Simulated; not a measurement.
**Hypothetical P6_3/mmc SnS2: Sn → Zn**

The parent structure is SnS₂ in the 2H-MoS2 type structure (space group P6_3/mmc, No. 194; a = 3.589 Å, c = 11.889 Å; a hypothetical phase, not in the database extracts checked; layered, stacked along the Cartesian z axis).

One thing is altered: every Sn is replaced by Zn, then cell and atoms are relaxed.

Calculations: plane-wave PAW DFT at the PBE-D3(BJ) level (unnamed code 420 eV), no spin-orbit coupling, earlier PAW set. Settings: 14×14×5 k-points, 0.05 eV Fermi–Dirac smearing, for the changed cell.

* **Volume per atom**: 19.78 Å³ (base 22.10 Å³)
* **Lattice parameter a**: 3.769 Å (base 3.589 Å)
* **c/a ratio**: 2.559 (base 3.313)
* **Space group**: P6_3/mmc (No. 194) (base P6_3/mmc (No. 194))
* **Band gap**: zero (base zero)

Final structure:

```
CELL_PARAMETERS angstrom
      3.76936     0.00000     0.00000
     -1.88468     3.26436     0.00000
      0.00000     0.00000     9.64525
ATOMIC_POSITIONS crystal
  Zn 0.33333 0.66667 0.25000
  Zn 0.66667 0.33333 0.75000
  S  0.33333 0.66667 0.63035
  S  0.66667 0.33333 0.13035
  S  0.66667 0.33333 0.36965
  S  0.33333 0.66667 0.86965
```

No phonon test of stability was made. As relaxed here, ZnS2 is a hypothetical phase, not in the database extracts checked. All final runs are without spin polarisation. ZnS2 changed shape or symmetry markedly on relaxing and may have left the parent's structure type. A zero or small gap of ZnS2 and SnS2 can be the functional's error rather than a property of the material.
